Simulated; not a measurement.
The reference is black phosphorus, P (space group Cmce, No. 64; a = 3.351 Å, b = 9.888 Å, c = 3.819 Å; layered, stacked along the Cartesian y axis; relaxed with 0.1 eV smearing). Axes: x, y, z lie along a, b, c of the conventional cell.

Computed with PBEsol-D3(BJ) (PAW, without spin-orbit coupling), earlier PAW set.

Base values:

The pressure is 0.0 GPa. The shortest interatomic distance is 4.224 bohr and the band gap is zero. At this level the cell collapses on relaxation (c falls from a starting 4.38 Å to 3.82 Å) and becomes metallic, whereas real black phosphorus is a semiconductor at ambient pressure; the responses below are those of the collapsed cell.

The change: strain tensor (xx, yy, zz, yz, xz, xy) = (−2.01, +0.53, −0.26, −0.47, −0.94, −0.43) %; the atoms relax in the strained cell.

How does this affect the pressure?

The pressure (mean of the normal stresses, compression positive) goes from zero to 1.4 GPa.

How does this affect the largest internal atomic displacement?

The largest internal atomic displacement comes out as 0.029 Å.

How does this affect the shortest interatomic distance?

The shortest interatomic distance falls by 0.037 bohr (4.224 bohr → 4.187 bohr).

What happens to the band gap?

The band gap is still zero.

Stability against distortions was not tested.
